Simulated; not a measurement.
Start from Ag in the fcc (Cu type) structure (space group Fm-3m, No. 225; a = 4.149 Å).

(Cell as relaxed with PBE.)

Levels (PAW): PBE (420 eV, scalar-relativistic without spin-orbit coupling); PBEsol (420 eV, no SOC).

Each level relaxes its own structure.

```csv
base,PBE,PBEsol
volume per atom,17.85 Å³,16.66 Å³
lattice parameter a,4.149 Å,4.054 Å
band gap,zero,zero
```

Modification: a fraction x = 0.5 of the Ag sites is given to Pd, ordered in a cell of 4 atoms (starting symmetry Pmmn) and fully relaxed.

```csv
quantity,PBE,PBEsol
mixing energy (to 0.01 eV only: unlike meshes or grids),-0.05 eV/atom,-0.04 eV/atom
shortest interatomic distance,2.804 Å,2.758 Å
deviation of the volume from the linear (Vegard-type) interpolation,-0.8 %,-0.6 %
```

The two mixing energies differ by no more than the 0.01 eV/atom to which they hold, so their order is not resolved; PBE's shortest interatomic distance lies 0.046 Å above PBEsol's (1.7 %); PBE's deviation of the volume from the linear lies 0.2 % below PBEsol's. Neither level is exact; PBEsol is the comparison here, not a measurement.

These are small ordered cells, not random alloys; other orderings at the same x differ. Whether these cells are dynamically stable was not tested. The final runs are not spin-polarised.
